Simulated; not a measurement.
A zone-centre phonon calculation of CaC2 (C2/m, 6 atoms in the cell) with the program.

Method: LDA (PW92), default PAW files made with PBE (plane waves).

```
CaC2
1.0
    3.58964    -1.92104     0.00000
    3.58964     1.92104     0.00000
   -2.17074     0.00000     7.11421
Ca C
2 4
Direct
  0.79741   0.79741   0.75351
  0.20259   0.20259   0.24649
  0.07922   0.07922   0.56431
  0.92078   0.92078   0.43569
  0.45186   0.45186   0.05825
  0.54814   0.54814   0.94175
```

Reference input (self-consistent single point, DFT, LDA (PW92), plane waves, default PAW files made with PBE): basis.ecutwfc = 420 eV; kpoints.mp_grid.grid = 7 7 4; hamiltonian.xc = lda; hamiltonian.pseudopotentials = {kind: paw} (the program's default PAW files); scf.occupations.method = fixed. This run's input differs from it in these lines:

Input:
```diff
@@ -16,3 +16,3 @@
 kpoints:
-  mp_grid: { grid: [7, 7, 4] }
+  mp_grid: { grid: [4, 4, 2] }
 hamiltonian:
@@ -22,6 +22,6 @@
   occupations: { method: fixed }
-output:
-  forces: true
-  eigenvalues: true
-  stress: true
+phonons:
+  method: dfpt
+  dielectric: true
+  rigid_motions: translations
```

Output, abridged:

```
SCF iter   1: F=—  HF=-4516.586860 eV  |F-HF|=—  |Δ(HF+E_count)|=         —  Δρ=7.09e-3  dr2=5.28e-2  ethr=1.77e-3  ⟨swp⟩=4.2  Hψ=1962  notcnv=0  defer=63
all-band conjugate gradients solve this SCF's bands
preconditioner: auto → Resta (q_TF=auto, 2.308 Å⁻¹)
SCF iter   2: F=—  HF=-4516.571184 eV  |F-HF|=—  |Δ(HF+E_count)|=   1.57e-2  Δρ=3.39e-3  dr2=9.07e-3  ethr=1.47e-4  ⟨swp⟩=2.1  Hψ=788  notcnv=0  defer=77
   [... lines left out ...]
SCF iter   6: F=—  HF=-4516.568349 eV  |F-HF|=—  |Δ(HF+E_count)|=   1.86e-6  Δρ=1.19e-5  dr2=1.95e-7  ethr=3.33e-9  ⟨swp⟩=2.0  Hψ=639  notcnv=0  defer=35
SCF iter   7: F=—  HF=-4516.568349 eV  |F-HF|=—  |Δ(HF+E_count)|=   2.86e-8  Δρ=1.88e-6  dr2=2.91e-9  ethr=5.42e-10  ⟨swp⟩=2.0  Hψ=628  notcnv=0  defer=35
SCF iter   8: F=—  HF=-4516.568349 eV  |F-HF|=—  |Δ(HF+E_count)|=   1.38e-9  Δρ=4.09e-7  dr2=1.41e-10  ethr=8.08e-12  ⟨swp⟩=2.9  Hψ=806  notcnv=0  defer=35
SCF iter   9: F=-4516.568349 eV  HF=-4516.568349 eV  |F-HF|=2.73e-12  |Δ(HF+E_count)|=  1.18e-11  Δρ=8.97e-8  dr2=6.25e-12  ethr=1.00e-12  ⟨swp⟩=15.2  Hψ=3841  notcnv=0
SCF 1 converged in 9 iterations: F = -4516.568349 eV  dr2 = 6.25e-12
DFPT response loops at Γ: preconditioner auto → Resta (q_TF=auto, 2.308 Å⁻¹)  ε∞=5.2 (no band partly filled) …
── the response to a field inside a basis, on 6×6×4 k-points: an SCF that follows is theirs, and a resumed run solves both again ──
Crystal: 6 atoms, lattice volume = 98.117 Å³
Bands: 19, of which v1, the nominal top of the filled ones, is band 18 counted from 1 (17 counted from 0)
k-points: 42 of 144
Initial density: handed on by an earlier stage of this run
Initial wavefunctions: pseudopotential atomic-orbital guess (no wavefunctions were taken with the density)
Eigensolver: Dense (42 Hₖ)
   [... lines left out ...]
WARN: field response: ε∞ stands inside a basis, on 6×6×4 points …
Free energy (F): -4516.568349 eV
Fermi energy:    3.835804 eV
   [... lines left out ...]
        103.12      1             0.0000
        156.31      1             0.0000
        181.26      1             0.0000
   [... 12 lines left out ...]
  optical modes at Γ + LO–TO along q̂ = [0.0000, 0.0000, 1.0000]:
      ω (cm⁻¹)  modes    IR ((D/Å)²/amu)
        103.12      1             0.0000
        156.31      1             0.0000
        181.26      1             0.0000
   [... 12 lines left out ...]
```

The first SCF converged in 9 iterations; with the second one, run for the field response on 6×6×4 k-points, the run took 12 in all.

Summary of the result:
| Property | Value |
|---|---|
| Free energy E − TS (on the zero of these files) | -4516.5683 eV |
| Top of the valence band (on the code's own zero) | 3.84 eV |
| Gap on the k-point mesh | 2.19 eV |
| Zone-centre frequencies (cm⁻¹; negative means imaginary) | 0, 0, 0, 103, 156, 181, 213, 219, 224, 225, 235, 263, 269, 298, 307, 338, 1870, 1879 |
| ε∞, from the field response solved on 6×6×4 k-points (xx, yy, zz) | 4.18, 3.62, 4.11 |
| Born charges, from the same field response (mean of the diagonal, e) | Ca 2.30, Ca 2.30, C -1.16, C -1.16, C -1.14, C -1.14 |

The starting cell comes from a database of computed structures (which also holds hypothetical and non-ambient phases and stackings), without a prior relaxation at this level. Its lattice was rescaled by up to half a per cent. The frequencies listed for the zone centre hold no LO-TO term.

Cost on one core of a shared machine: roughly 50 s.
